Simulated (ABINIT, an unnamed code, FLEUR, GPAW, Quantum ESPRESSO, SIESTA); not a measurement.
WSi₂ (I4/mmm, 3 atoms in the cell) computed with different codes at matched settings

Self-consistent single point.

```
WSi2
1.0
   -1.62875     1.62875     3.97294
    1.62875    -1.62875     3.97294
    1.62875     1.62875    -3.97294
Si W
2 1
Cartesian
  0.00000   0.00000   5.28401
  0.00000   0.00000   2.66187
  0.00000   0.00000   0.00000
```

Shared settings, as the unnamed code writes them: kpoints.mp_grid.grid = 3 3 3; scf.occupations.method = gaussian; scf.occupations.width = 0.0037 Ry. Potentials and cutoffs stand in the table.

| code | model | pressure (GPa) | largest force (eV/Å) | cutoff |
|---|---|---|---|---|
| SIESTA | GGA PBE, numerical atomic orbitals TZP, PseudoDojo PBE standard norm-conserving potentials (rewritten from UPF to PSML) | -2.20 | 0.392 | grid 350 Ry |
| GPAW | PBE, GPAW PAW datasets PBE (gpaw-data 1.0.1) | -2.56 | 0.460 | 550 eV |
| FLEUR | PBE, all-electron FLAPW (FLEUR), scalar-relativistic valence | – | 0.462 | Kmax 4.3 1/bohr |
| ABINIT | PBE, norm-conserving pseudopotentials (PseudoDojo nc-sr-05 PBE standard) | -3.08 | 0.449 | 1007 eV |
| Quantum ESPRESSO | PBE, GBRV 1.5 ultrasoft (PBE) pseudopotentials | -4.48 | 0.450 | 40 Ry |
| unnamed code | PBE, default PAW files | -3.16 | 0.448 | 30.9 Ry |

A dash marks a value that a program does not give, or that is left out as unsure.

On the unnamed code's run: spin-orbit coupling is off. Spin polarisation is off.

The spread over the programs that give each value: pressure within 2.28 GPa; largest force within 0.070 eV/Å.

SIESTA uses small atom-centred bases, whose incompleteness enters pressures, forces and empty levels differently from a plane-wave cutoff. FLEUR treats all electrons, but the usual bases taken here (sphere radii, linearisation, local orbitals, empty states) were not tested for convergence, so the values are no reference for the others. The unnamed code's pressure is given at a fixed set of plane waves, as the other plane-wave codes print theirs; with its correction for the finite basis it is -3.11 GPa. In the pressure, Quantum ESPRESSO (by 1.36) lies more than 1 GPa from the median of the plane-wave programs.

On the base mesh (14 14 14) the same programs gave: the unnamed code pressure -5.71 GPa; Quantum ESPRESSO pressure -7.02 GPa; ABINIT pressure -5.61 GPa; GPAW pressure -5.13 GPa; SIESTA pressure -4.68 GPa.

The values differ from the base mesh's, so the mesh still matters here: the table compares the programs at equal settings.

The starting cell has typed, rounded lattice constants, without a prior relaxation at this level. Its lattice was rescaled by a random factor within 2.5 % of one.

Left out of this page: Elk (not drawn, or without a comparable value).

Keys are those of the unnamed code.
